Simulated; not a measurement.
A periodic model of liquid or glassy (it is in mid-quench) W₂₄O₇₂: The frame is taken from the quench, at a set temperature of 945 K (mean kinetic temperature of the ramp that ends there 1044 K), run with the CHGNet potential and a short-range wall. O atoms were pushed apart under 1.9 Å during the dynamics, to hinder bonds among them. The volume is set by the preparation, not predicted. It is a model cell: composition and starting density were chosen by hand, and all elements were melted together. The stretch lasted under a few ps.

```
WO3
1.0
   11.26804     0.00000     0.00000
    0.00000    11.26804     0.00000
    0.00000     0.00000    11.26804
W O
24 72
Direct
  0.93938   0.47214   0.79478
  0.45459   0.45397   0.07850
  0.00337   0.85401   0.22615
  0.41415   0.61512   0.50314
  0.79069   0.95357   0.75486
  0.93660   0.16125   0.08275
  0.61926   0.12568   0.20072
  0.29048   0.04348   0.25497
  0.67833   0.79585   0.16050
  0.81628   0.48107   0.33892
  0.36838   0.73660   0.18202
  0.76524   0.34337   0.61338
  0.42282   0.16156   0.93285
  0.43162   0.82573   0.91538
  0.32494   0.36129   0.55751
  0.16313   0.63357   0.02685
  0.07397   0.77271   0.76208
  0.87645   0.06722   0.43910
  0.53753   0.12169   0.61488
  0.60044   0.66227   0.69354
  0.08878   0.10603   0.79414
  0.77084   0.48537   0.07345
  0.09476   0.31674   0.33344
  0.28061   0.92536   0.59108
  0.84307   0.80312   0.19414
  0.25699   0.18931   0.31994
  0.59773   0.64158   0.52348
  0.08317   0.22348   0.69631
  0.54031   0.71381   0.87592
  0.65232   0.26903   0.26678
  0.10164   0.90883   0.83990
  0.13978   0.97806   0.24252
  0.35361   0.87047   0.26836
  0.66841   0.52222   0.71346
  0.06544   0.21521   0.18232
  0.84396   0.22095   0.54543
  0.07494   0.41163   0.85689
  0.61444   0.43281   0.02454
  0.44035   0.40393   0.22809
  0.57088   0.16626   0.04137
  0.47599   0.08092   0.27099
  0.29967   0.77444   0.02279
  0.17076   0.67588   0.85983
  0.75523   0.92731   0.90348
  0.15705   0.77132   0.62742
  0.36857   0.78370   0.54897
  0.45927   0.44172   0.48754
  0.71205   0.66280   0.06229
  0.68655   0.47580   0.22074
  0.61473   0.28939   0.63390
  0.67928   0.81437   0.70569
  0.31691   0.37555   0.71021
  0.15628   0.43798   0.26531
  0.48333   0.61762   0.11766
  0.26835   0.53973   0.49773
  0.89028   0.52466   0.19272
  0.04250   0.55232   0.06051
  0.80852   0.34822   0.77289
  0.28223   0.99376   0.44953
  0.02964   0.18544   0.94099
  0.37125   0.32928   0.99880
  0.66825   0.96279   0.17259
  0.06733   0.79000   0.08661
  0.09790   0.76548   0.32887
  0.39458   0.65233   0.34848
  0.48629   0.21379   0.79449
  0.59237   0.04951   0.49879
  0.82340   0.98184   0.57251
  0.91613   0.82811   0.73200
  0.50437   0.81570   0.08097
  0.41920   0.98812   0.63606
  0.27115   0.11344   0.84753
  0.40232   0.22543   0.55570
  0.23667   0.64188   0.19260
  0.76621   0.08792   0.33314
  0.66412   0.06340   0.72567
  0.62368   0.77268   0.30388
  0.32691   0.84690   0.79551
  0.98152   0.62203   0.75418
  0.17199   0.33247   0.47845
  0.85778   0.33794   0.06388
  0.48068   0.98297   0.90234
  0.95794   0.00763   0.12248
  0.71569   0.44908   0.48487
  0.31058   0.04643   0.09820
  0.92864   0.05845   0.78588
  0.92665   0.91519   0.38501
  0.01339   0.14108   0.40599
  0.29165   0.52394   0.02375
  0.93803   0.37148   0.37143
  0.85542   0.60139   0.41308
  0.15187   0.01558   0.65293
  0.43980   0.61782   0.69236
  0.92645   0.44796   0.62826
  0.78816   0.13657   0.12879
  0.85501   0.53632   0.92990
```

Level of theory: PBE, scalar-relativistic without spin-orbit coupling (plane waves to 420 eV, PAW). Sampling: the zone centre alone; Fermi-Dirac width 0.1 eV; no spin polarisation.

### Question
What static pressure (without the ions' kinetic part) does the frame have on this sampling and cutoff?

### Answer
-7.33 GPa

### Question
Give the forces on the atoms.

### Answer

| atom | Fx | Fy | Fz |
|---|---|---|---|
| W1 | 2.52 | -1.17 | 0.17 |
| W2 | -1.27 | -0.48 | 3.47 |
| W3 | 3.58 | -1.43 | 3.36 |
| W4 | -1.24 | 0.57 | -0.56 |
| W5 | 1.07 | -2.69 | -0.46 |
| W6 | 2.86 | 0.92 | 1.11 |
| W7 | 0.54 | 2.13 | 1.10 |
| W8 | -1.30 | 0.12 | 0.08 |
| W9 | -0.14 | 1.08 | 1.60 |
| W10 | -1.74 | -1.21 | 0.14 |
| W11 | 1.90 | -1.37 | 1.29 |
| W12 | 2.46 | 2.05 | -1.07 |
| W13 | -0.89 | 0.18 | -2.76 |
| W14 | -0.94 | 1.47 | -0.66 |
| W15 | -1.24 | 3.61 | -0.32 |
| W16 | 1.91 | 0.03 | -0.03 |
| W17 | -1.72 | 0.10 | -0.29 |
| W18 | 0.91 | -3.96 | 1.14 |
| W19 | 0.57 | 0.90 | 3.91 |
| W20 | -0.26 | -0.74 | -1.65 |
| W21 | 0.40 | 0.20 | -0.23 |
| W22 | 2.62 | -0.87 | -0.69 |
| W23 | 0.44 | -1.91 | -0.35 |
| W24 | -0.79 | -2.18 | -1.37 |
| O25 | 0.29 | -0.21 | 0.08 |
| O26 | -0.66 | -0.35 | -1.35 |
| O27 | -1.83 | 0.94 | 1.89 |
| O28 | 0.02 | -0.73 | 1.23 |
| O29 | -0.61 | 0.65 | -1.39 |
| O30 | -1.03 | -3.02 | -0.98 |
| O31 | -0.13 | 0.22 | 0.24 |
| O32 | 0.91 | 0.10 | 0.63 |
| O33 | -0.08 | -0.40 | -0.68 |
| O34 | 0.30 | 1.67 | 0.57 |
| O35 | -2.25 | 1.09 | 0.34 |
| O36 | -1.49 | 0.94 | 0.70 |
| O37 | -3.31 | 1.38 | -1.73 |
| O38 | -1.07 | 0.15 | -0.40 |
| O39 | 0.32 | 0.99 | -3.86 |
| O40 | -2.48 | -0.32 | 0.13 |
| O41 | 0.56 | 0.58 | -0.84 |
| O42 | 1.25 | 0.40 | 0.43 |
| O43 | -0.73 | -0.34 | 1.67 |
| O44 | 0.39 | 0.34 | -0.67 |
| O45 | 0.06 | 1.54 | -0.10 |
| O46 | -0.69 | -0.51 | -0.48 |
| O47 | -0.73 | 0.28 | 1.57 |
| O48 | 0.04 | -0.52 | 0.93 |
| O49 | 0.40 | 0.72 | 1.62 |
| O50 | -1.01 | -2.59 | -0.84 |
| O51 | -0.25 | -1.05 | -0.10 |
| O52 | -0.25 | 0.59 | -1.62 |
| O53 | -0.69 | -1.13 | 0.27 |
| O54 | -1.69 | -1.27 | 0.71 |
| O55 | 1.19 | 0.01 | 1.94 |
| O56 | -0.92 | 0.26 | -0.20 |
| O57 | 0.30 | -0.42 | -0.62 |
| O58 | -0.28 | -0.65 | 0.46 |
| O59 | -0.42 | -0.75 | 0.69 |
| O60 | -0.47 | -1.33 | 0.20 |
| O61 | 1.72 | -3.58 | -1.24 |
| O62 | -0.38 | -1.07 | -0.89 |
| O63 | 0.34 | -1.21 | 0.13 |
| O64 | -3.34 | 2.08 | -3.12 |
| O65 | 1.41 | 0.81 | -0.54 |
| O66 | -1.21 | -1.65 | 3.39 |
| O67 | 0.55 | 0.02 | -1.69 |
| O68 | 0.15 | 1.28 | 0.45 |
| O69 | 0.03 | 1.00 | 0.33 |
| O70 | 0.06 | 0.94 | 0.81 |
| O71 | 1.88 | 2.95 | 1.24 |
| O72 | 0.83 | 1.35 | 2.03 |
| O73 | 1.83 | -3.37 | -0.33 |
| O74 | 0.04 | 2.02 | -0.64 |
| O75 | -1.36 | 0.63 | -0.07 |
| O76 | -1.86 | 0.84 | -1.41 |
| O77 | 0.49 | -0.90 | -1.99 |
| O78 | 1.48 | -0.71 | 0.57 |
| O79 | 0.45 | 0.74 | 0.18 |
| O80 | 0.33 | -0.37 | 0.45 |
| O81 | -1.24 | 1.19 | -0.07 |
| O82 | -0.46 | 1.04 | 0.76 |
| O83 | 0.78 | 0.24 | -0.55 |
| O84 | 1.42 | -2.50 | 0.20 |
| O85 | 0.86 | 1.44 | -0.03 |
| O86 | -0.40 | -0.49 | -0.74 |
| O87 | 0.41 | 1.68 | -1.44 |
| O88 | 0.23 | 1.03 | -0.12 |
| O89 | -0.35 | 0.54 | -0.53 |
| O90 | 1.59 | -0.73 | -0.71 |
| O91 | 0.86 | 2.79 | 0.37 |
| O92 | 1.46 | -0.62 | -0.12 |
| O93 | 0.92 | 0.42 | -1.29 |
| O94 | -1.04 | -0.73 | 0.27 |
| O95 | -0.48 | 1.32 | -1.29 |
| O96 | -1.24 | -1.01 | 0.30 |
(forces in eV/Å)
